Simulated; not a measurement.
Cubic perovskite SrVO3 was calculated with r²SCAN (plane waves, PAW).

The run printed, among other lines:

```
Crystal: 5 atoms, lattice volume = 56.095 Å³
Basis set: ecut = 560 eV, 1743 PW (Γ), exchange–correlation on 90×90×90 points (27 copies of the dense FFT grid, shifted against one another)
Bands: 26, of which v1, the nominal top of the filled ones, is band 21 counted from 1 (20 counted from 0)
Symmetry: 48 space group operations
Space group: Pm-3m (ITA 221), of the structure as read, at distance tolerance 3.8e-5 Å
k-points: 120 of 2744
Functional: x = r2scan, c = r2scan; τ floored in thin density (d = 2e-4 eV/Å³)
SCF iter   1: F=—  HF=-8185.144243 eV  |F-HF|=—  |Δ(HF+E_count)|=         —  Δρ=2.16e-2  dr2=2.93e-1  dr2_τ=2.48e-1
SCF iter   2: F=—  HF=-8185.284777 eV  |F-HF|=—  |Δ(HF+E_count)|=   1.41e-1  Δρ=9.01e-3  dr2=2.12e-2  dr2_τ=1.01e-2
  ...
SCF iter   9: F=—  HF=-8185.283499 eV  |F-HF|=—  |Δ(HF+E_count)|=   5.29e-8  Δρ=4.24e-6  dr2=1.30e-8  dr2_τ=2.26e-10
SCF iter  10: F=-8185.283499 eV  HF=-8185.283499 eV  |F-HF|=4.00e-11  |Δ(HF+E_count)|=  8.88e-10  Δρ=4.42e-7  dr2=9.56e-11  dr2_τ=2.26e-11
SCF 1 converged in 10 iterations: F = -8185.283499 eV  dr2 = 9.56e-11
SCF converged after 10 iterations
Free energy (F): -8185.283499 eV
Internal energy: -8185.267045 eV  (E = F + TS)
E sigma→0 (E₀):  -8185.275272 eV
Fermi energy:    12.626913 eV
--- Forces (eV/Å), atoms counted from 1 ---
  atom   1  Sr    -0.00000000     0.00000000     0.00000000
  atom   2  V      0.00000000    -0.00000000     0.00000000
  atom   3  O     -0.00000000    -0.00000000    -0.00000000
  atom   4  O      0.00000000    -0.00000000     0.00000000
  atom   5  O      0.00000000    -0.00000000    -0.00000000
--- Stress (GPa, compression-positive) ---
        0.000319       0.000000       0.000000
        0.000000       0.000319       0.000000
        0.000000       0.000000       0.000319
  P = ⅓ Tr σ = 0.0003 GPa (0.003 kbar)
```

Q: Write an input file that produces this run.

A: One answer among several that fit: 
Input:
```yaml
crystal:
  lattice:
    - [3.828033337, 0.0, 0.0]
    - [0.0, 3.828033337, 0.0]
    - [0.0, 0.0, 3.828033337]
  atoms:
    - { symbol: Sr, position: [0.0, 0.0, 0.0] }
    - { symbol: V, position: [0.5, 0.5, 0.5] }
    - { symbol: O, position: [0.5, 0.0, 0.5] }
    - { symbol: O, position: [0.0, 0.5, 0.5] }
    - { symbol: O, position: [0.5, 0.5, 0.0] }
basis:
  ecutwfc: 560
  ecutrho_ratio: 4
  xc_grid: 3
kpoints:
  mp_grid: { grid: [14, 14, 14] }
hamiltonian:
  xc: r2scan
  dispersion: none
  pseudopotentials: { kind: paw }
scf:
  occupations: { method: fermi_dirac, width: 0.05 }
  convergence: { dr2_threshold: 0.0000000005 }
output:
  forces: true
  stress: true
  eigenvalues: true
```

The PAW data were made under PBE.

Note: the relaxation could not lower the start's symmetry, so the cell can be a saddle point above a distorted one.
